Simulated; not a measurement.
The starting structures come from a database of crystals and need not be the phases stable at ambient conditions.

 Where the default PAW files enter, the runs use the earlier of the program's two default sets.

**Evanescent states of ScF$_{3}$ (R-3c, not sure to be the ambient phase, 8 atoms a cell, 16.4 Å³ an atom) along the normal of (110)**

The numbers are results of r2SCAN (plane waves, PAW), not measurements.

The gap is the functional's own, uncorrected, and κ follows it; spin-orbit coupling is left out.

Energies count from the valence-band top; κ is the least over a 6×4 mesh across the current.

| E (eV) | κ (1/Å) | where |
|---|---|---|
| 0.16 | 0.314 | Γ |
| 0.48 | 0.411 | Γ |
| 0.80 | 0.453 | Γ |
| 1.12 | 0.486 | Γ |
| 1.44 | 0.513 | Γ |
| 1.76 | ___ | Γ |
| 2.08 | ___ | Γ |
| 2.40 | ___ | Γ |
| 2.72 | ___ | Γ |
| 3.04 | ___ | Γ |
| 3.36 | ___ | Γ |
| 3.68 | ___ | Γ |
| 4.00 | ___ | Γ |
| 4.32 | ___ | Γ |
| 4.64 | ___ | Γ |
| 4.96 | ___ | Γ |
| 5.28 | ___ | Γ |
| 5.60 | 0.505 | Γ |
| 5.92 | 0.469 | Γ |
| 6.24 | 0.415 | Γ |
| 6.56 | 0.329 | Γ |
| 6.88 | 0.165 | Γ |

### Question
Complete the blanks.

### Answer

- 1.76, κ (1/Å): 0.534
- 2.08, κ (1/Å): 0.550
- 2.40, κ (1/Å): 0.563
- 2.72, κ (1/Å): 0.572
- 3.04, κ (1/Å): 0.578
- 3.36, κ (1/Å): 0.581
- 3.68, κ (1/Å): 0.581
- 4.00, κ (1/Å): 0.578
- 4.32, κ (1/Å): 0.572
- 4.64, κ (1/Å): 0.563
- 4.96, κ (1/Å): 0.549
- 5.28, κ (1/Å): 0.531
